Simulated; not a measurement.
Starting structure for a constructed model of the (111) surface of fcc Al, a pseudomorphic layer of Zn in the other hollow (bottom of the slab: a bare face, its two planes held).

```xyz
7
Lattice="2.8581 0.0000 0.0000 -1.4290 2.4752 0.0000 0.0000 0.0000 30.0000" Properties=species:S:1:pos:R:3 pbc="T T T"
Al     0.0000     1.6501     8.1939
Al     1.4290     0.8251    10.5275
Al     0.0000     0.0000    12.8611
Al     0.0000     1.6501    15.1948
Al     1.4290     0.8251    17.5284
Al     0.0000     0.0000    19.8620
Zn     1.4290     0.8251    21.8061
```

The numbers are results of PBE (plane waves to 420 eV, PAW), not measurements.

Set-up: 7 atoms, 13.6 Å thick at the start with caps and adatoms (thin: gaps and levels are the slab's own); mesh 15x15x1; 0.1 eV smearing; dipole correction on; 2 atoms held, the rest relaxed; start symmetry kept, larger cells not searched; no spin, no spin-orbit, no U. Held atoms (counted from 1): 1, 2.

Problem. Which atoms move most when this structure relaxes, how far, and what energy is gained?

Solution. the energy falls by 0.18 eV. In PBE it lies 0.04 eV a 1x1 cell over the lowest computed structure of the same composition (a pseudomorphic layer of Zn in the host's stacking). Moves over a fifth of the largest (Å, atoms counted from 1):

```csv
atom,Δx,Δy,Δz
Zn7,0.00,0.00,0.39
```

Path of the relaxation:

```tsv
step	E − E_final (eV)	largest force component (eV/Å)
1	0.183	1.187
2	0.064	0.613
3	0.003	0.097
4	0.000	0.028
5	0.000	0.001
```
